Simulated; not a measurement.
# Pressure series in MoSi2

Take MoSi2 (space group I4/mmm, No. 139; a = 3.202 Å, c = 7.819 Å) as the base.

Cell and atoms are relaxed at each pressure.

Level of theory: r2SCAN (PAW, no spin-orbit coupling).

Two rows of this table had their results exchanged by mistake.

```json
[
 {"pressure": "pressure −2 GPa", "volume per atom (Å³)": "13.07", "shortest distance (Å)": "2.565", "band gap": "zero"},
 {"pressure": "pressure −1 GPa", "volume per atom (Å³)": "13.42", "shortest distance (Å)": "2.578", "band gap": "zero"},
 {"pressure": "pressure 0.3 GPa", "volume per atom (Å³)": "13.34", "shortest distance (Å)": "2.575", "band gap": "zero"},
 {"pressure": "pressure 0.7 GPa", "volume per atom (Å³)": "13.32", "shortest distance (Å)": "2.574", "band gap": "zero"},
 {"pressure": "pressure 1.5 GPa", "volume per atom (Å³)": "13.27", "shortest distance (Å)": "2.572", "band gap": "zero"},
 {"pressure": "pressure 3 GPa", "volume per atom (Å³)": "13.18", "shortest distance (Å)": "2.569", "band gap": "zero"},
 {"pressure": "pressure 5 GPa", "volume per atom (Å³)": "13.48", "shortest distance (Å)": "2.580", "band gap": "zero"},
 {"pressure": "pressure 7.5 GPa", "volume per atom (Å³)": "12.94", "shortest distance (Å)": "2.560", "band gap": "zero"},
 {"pressure": "pressure 10 GPa", "volume per atom (Å³)": "12.81", "shortest distance (Å)": "2.556", "band gap": "zero"}
]
```

Q: Which two?

A: The rows for pressure −2 GPa and pressure 5 GPa: the volume has to fall steadily with pressure, so 13.48 Å³ belongs to pressure −2 GPa and 13.07 Å³ to pressure 5 GPa.

All cells were solved on a 14 × 14 × 14 k-mesh. Load acts through the strain it causes; cell and atoms are relaxed under it. Whether these cells are dynamically stable was not tested. Competing high-pressure phases were not computed. All final runs are without spin polarisation.
